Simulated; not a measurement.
**A self-consistent single point of MoS₂ (R3m, 3 atoms in the cell) with the unnamed code**

Computed with PBE, PAW files (plane waves; the unnamed code).

Input as run:

Unnamed-code input:
```yaml
crystal:
  lattice:
    - [1.576865, 0.910403, 6.419872]
    - [-1.576865, 0.910403, 6.419872]
    - [0.000000, -1.820807, 6.419872]
  atoms:
    - { symbol: Mo, position_ang: [-0.000000, -0.000001, 19.255379] }
    - { symbol: S, position_ang: [-0.000000, -0.000000, 7.953008] }
    - { symbol: S, position_ang: [-0.000000, -0.000000, 4.878519] }
basis:
  ecutwfc: 420.0 eV
kpoints:
  mp_grid:
    grid: [6, 6, 6]
hamiltonian:
  xc: pbe
  pseudopotentials:
    paw: { folder: ./paw }
    kind: paw
scf:
  occupations:
    method: fixed
output:
  forces: true
  eigenvalues: true
  stress: true
```

The program printed (abridged):

```
WARN dft: RAYON_NUM_THREADS=1 ignored (pool sized by the plan → 1); use --threads N
basis.fft_grid_basis auto: the FFT boxes are laid along the combinations [[1, 0, -1], [0, 1, -1], [0, 0, 1]] of the cell's own vectors, 3.154, 3.154 and 6.673 …
Pseudopotentials: kind: paw
Pseudopotential: Mo, paw, valence charge 14
Pseudopotential: S, paw, valence charge 6
Crystal: 3 atoms, lattice volume = 55.298 Å³
Basis set: ecut = 420 eV, 1059 PW (Γ), FFT grids on a1−a3, a2−a3, a3, exchange–correlation on 48×48×90 points (8 copies of the dense FFT grid, shifted against one another)
Bands: 17, of which v1, the nominal top of the filled ones, is band 13 counted from 1 (12 counted from 0)
Symmetry: 6 space group operations
Space group: R3m (ITA 160), of the structure as read, at distance tolerance 3.8e-5 Å
k-points: 32 of 216 (time reversal used)
Initial density: superposition of atomic densities (chi_scale 0.1, normalization cell, long waves kept (reshape's long-wave potential 0.09 eV rms))
Initial wavefunctions: pseudopotential atomic-orbital guess
Eigensolver: davidson
Functional: x = pbe(κ = 0.804, μ = 0.2195149727645171), c = pbe(β = 0.06672455060314922)
SCF iter   1: F=—  HF=-6763.567378 eV  |F-HF|=—  |Δ(HF+E_count)|=         —  Δρ=5.98e-2  dr2=2.48e0  ethr=3.10e-3  ⟨swp⟩=5.3  Hψ=2772  notcnv=0  defer=50
all-band conjugate gradients solve this SCF's bands
preconditioner: auto → none
SCF iter   2: F=—  HF=-6762.945979 eV  |F-HF|=—  |Δ(HF+E_count)|=   6.21e-1  Δρ=3.34e-2  dr2=9.53e-1  ethr=3.10e-3  ⟨swp⟩=3.0  Hψ=1377  notcnv=0  defer=56
SCF iter   3: F=—  HF=-6762.980881 eV  |F-HF|=—  |Δ(HF+E_count)|=   3.49e-2  Δρ=2.89e-2  dr2=1.24e0  ethr=3.10e-3  ⟨swp⟩=3.2  Hψ=1164  notcnv=0  defer=38
SCF iter   4: F=—  HF=-6762.818391 eV  |F-HF|=—  |Δ(HF+E_count)|=   1.62e-1  Δρ=1.25e-2  dr2=1.31e-1  ethr=3.10e-3  ⟨swp⟩=2.0  Hψ=854  notcnv=0  defer=57
SCF iter   5: F=—  HF=-6762.801868 eV  |F-HF|=—  |Δ(HF+E_count)|=   1.65e-2  Δρ=2.34e-3  dr2=3.15e-3  ethr=5.04e-4  ⟨swp⟩=2.1  Hψ=677  notcnv=0  defer=61
SCF iter   6: F=—  HF=-6762.801719 eV  |F-HF|=—  |Δ(HF+E_count)|=   1.49e-4  Δρ=3.98e-4  dr2=1.02e-4  ethr=1.21e-5  ⟨swp⟩=2.5  Hψ=820  notcnv=0  defer=64
SCF iter   7: F=—  HF=-6762.801736 eV  |F-HF|=—  |Δ(HF+E_count)|=   1.68e-5  Δρ=2.20e-4  dr2=1.01e-4  ethr=3.94e-7  ⟨swp⟩=2.9  Hψ=1109  notcnv=0  defer=62
SCF iter   8: F=—  HF=-6762.801718 eV  |F-HF|=—  |Δ(HF+E_count)|=   1.76e-5  Δρ=7.41e-5  dr2=9.46e-7  ethr=3.87e-7  ⟨swp⟩=2.2  Hψ=659  notcnv=0  defer=39
SCF iter   9: F=—  HF=-6762.801729 eV  |F-HF|=—  |Δ(HF+E_count)|=   1.10e-5  Δρ=1.48e-5  dr2=1.98e-7  ethr=3.64e-9  ⟨swp⟩=3.2  Hψ=1041  notcnv=0
SCF iter  10: F=-6762.801729 eV  HF=-6762.801729 eV  |F-HF|=2.58e-9  |Δ(HF+E_count)|=   1.72e-8  Δρ=4.00e-6  dr2=6.21e-9  ethr=3.85e-10  ⟨swp⟩=7.8  Hψ=2977  notcnv=0
SCF 1 converged in 10 iterations: F = -6762.801729 eV  dr2 = 6.21e-9
SCF converged after 10 iterations
Free energy (F): -6762.801729 eV
Harris-Foulkes:  -6762.801729 eV  (|F-HF|=2.58e-9)
Internal energy: -6762.801729 eV  (E = F + TS)
E sigma→0 (E₀):  -6762.801729 eV
Fermi energy:    10.296420 eV
--- Per-component energies (eV) ---
  E_band       = -170.823155
  E_kinetic    = 636.502567
  E_local      = -2186.282715  (includes V_loc(G=0)·N_el)
  E_nonlocal   = 216.996943
  E_hartree    = 863.719903
  E_xc         = -355.222173
  E_vxc        = -386.760040  (∫ρ·V_xc dr)
  E_paw        = -4428.761089  (= ΣΔE_a)
  E_vpaw       = -178.718346  (= ΣTr[D̂ρ^β])
  E_aug_tail   = 0.000045  (compensation charges beyond the density's cutoff)
  E_ewald      = -1509.755210
  E_smearing   = -0.000000  (= −TS)
  E_closure    = 0.000000  (closes the sum)
  Σ components = -6762.801729   (vs F -6762.801729, Δ=0.00e0)
--- Forces (eV/Å), atoms counted from 1 ---
  atom   1  Mo    -0.00000000     0.00000000    -0.00067680
  atom   2  S     -0.00000000    -0.00000002     0.65860099
  atom   3  S      0.00000000     0.00000002    -0.65795398
  max |Σ_I F_I| component: 2.98e-5 eV/Å
--- Stress (GPa, compression-positive) ---
        5.059800       0.000000      -0.000000
        0.000000       5.059800      -0.000000
       -0.000000      -0.000000       7.008923
  P = ⅓ Tr σ = 5.7095 GPa (57.095 kbar)
  The stress holds the Pulay correction. Without it, at fixed plane waves, as pw.x and ABINIT print it: P = 5.6797 GPa
--- Band table (eV; the first three rows and the last of 32) ---
  k-point 0: bands = ["-51.1160", "-25.2832", "-25.0437", "-25.0437", "-4.6449", "-3.0398", "3.5798", "6.9530", "6.9530", "8.1103", "8.1103", "8.8527", "9.3244", "12.5266", "12.5266", "12.9030", "12.9030"]
  k-point 1: bands = ["-51.1053", "-25.2619", "-25.1502", "-25.0678", "-4.2267", "-2.9022", "4.0218", "6.2005", "6.9214", "7.3855", "7.5399", "9.0385", "9.2807", "11.9467", "12.4999", "12.5270", "13.1437"]
  k-point 2: bands = ["-51.0838", "-25.3580", "-25.2190", "-25.1156", "-3.2506", "-2.5868", "4.1754", "5.4424", "5.6605", "6.7155", "8.3013", "8.3299", "8.6483", "11.9308", "12.0454", "13.4878", "13.8772"]
  k-point 31: bands = ["-51.1160", "-25.2833", "-25.0437", "-25.0437", "-4.5065", "-3.2830", "4.2467", "6.9461", "6.9461", "7.1605", "8.1240", "8.1240", "10.2964", "12.5766", "12.5766", "12.8319", "12.8319"]
```

The run converged in 10 iterations.

The starting cell comes from a database of computed structures (which also holds hypothetical and non-ambient phases and stackings), without a prior relaxation at this level. Its lattice was rescaled by a random factor within 2.5 % of one. With a pressure of about 6 GPa the cell is away from its equilibrium volume at this level. The unnamed code's pressure includes its estimate of the finite-basis (Pulay) stress.
